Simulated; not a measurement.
System: MgB4 (Pnma, No. 62). Method: BLYP (plane waves, PAW).

Numerical settings: plane-wave cutoff 520 eV, 8×6×6 k mesh (along the axes of the cell as run), Fermi–Dirac smearing 0.01 eV, scalar-relativistic PAW data made under PBE.

Cell (measured lattice):

```yaml
crystal:
  lattice:
    - [4.42800, 0.00000, 0.00000]
    - [0.00000, 5.46400, 0.00000]
    - [0.00000, 0.00000, 7.47200]
  atoms:
    - { symbol: Mg, position: [0.25000, 0.55131, 0.86362] }
    - { symbol: Mg, position: [0.25000, 0.05131, 0.63638] }
    - { symbol: Mg, position: [0.75000, 0.44869, 0.13638] }
    - { symbol: Mg, position: [0.75000, 0.94869, 0.36362] }
    - { symbol: B, position: [0.25000, 0.72451, 0.15626] }
    - { symbol: B, position: [0.25000, 0.22451, 0.34374] }
    - { symbol: B, position: [0.75000, 0.27549, 0.84374] }
    - { symbol: B, position: [0.75000, 0.77549, 0.65626] }
    - { symbol: B, position: [0.25000, 0.05801, 0.14660] }
    - { symbol: B, position: [0.25000, 0.55801, 0.35340] }
    - { symbol: B, position: [0.75000, 0.94199, 0.85340] }
    - { symbol: B, position: [0.75000, 0.44199, 0.64660] }
    - { symbol: B, position: [0.05790, 0.63079, 0.56543] }
    - { symbol: B, position: [0.44210, 0.13079, 0.93457] }
    - { symbol: B, position: [0.55790, 0.36921, 0.43457] }
    - { symbol: B, position: [0.94210, 0.86921, 0.06543] }
    - { symbol: B, position: [0.94210, 0.36921, 0.43457] }
    - { symbol: B, position: [0.55790, 0.86921, 0.06543] }
    - { symbol: B, position: [0.44210, 0.63079, 0.56543] }
    - { symbol: B, position: [0.05790, 0.13079, 0.93457] }
```

Question: Estimate the band gap, smallest direct gap on the k points sampled and direct gap at Γ that the calculation returns.

Answer: 
- band gap = 0.35 eV (indirect)
- smallest direct gap on the k points sampled = 0.79 eV
- direct gap at Γ = 0.84 eV

Note: cell and atoms aren't relaxed at this level (largest force component 0.24 eV/Å, pressure 0.3 GPa).

Static lattice: no zero-point or thermal effects.

Cost on a shared machine: around 2.3 core-minutes (rough).
